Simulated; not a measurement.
Consider RbCl in the rock salt structure (space group Fm-3m, No. 225; a = 6.698 Å).

(Cell as relaxed with PBE.)

Levels (PAW): PBE (420 eV, no spin-orbit coupling); r2SCAN (500 eV, without spin-orbit coupling).

Each level relaxes its own structure.

```
base                      PBE    r2SCAN
-------------------  --------  --------
volume per atom      37.56 Å³  36.16 Å³
lattice parameter a   6.698 Å   6.614 Å
band gap              4.84 eV   5.55 eV
```

Perturbation: a hydrostatic pressure of 75 GPa.

```csv
quantity,PBE,r2SCAN
band gap,2.81 eV,[?]
lattice parameter a,5.174 Å,[?]
hole mass,"0.27 mₑ along k, 2.4 mₑ across (at X)",[?]
shift of the gap caused by the change,-2.02 eV,[?]
```

Question: Given the PBE results, estimate those of r2SCAN.

Answer: 
- band gap, r2SCAN: 3.29 eV
- lattice parameter a, r2SCAN: 5.186 Å
- hole mass, r2SCAN: 0.26 mₑ along k, 2.4 mₑ across (at X)
- shift of the gap caused by the change, r2SCAN: -2.27 eV

PBE's band gap lies 0.473 eV below r2SCAN's; PBE's lattice parameter a lies 0.0113 Å below r2SCAN's (0.2 %); PBE's shift of the gap caused by the change lies 0.244 eV above r2SCAN's. Neither level is exact; r2SCAN is the comparison here, not a measurement.

Load acts through the strain it causes; cell and atoms are relaxed under it. Masses are band curvatures over ±0.01 Å⁻¹ around the edge. Along k means along the line from Γ to the band edge. Whether these cells are dynamically stable was not tested. Competing high-pressure phases were not computed.
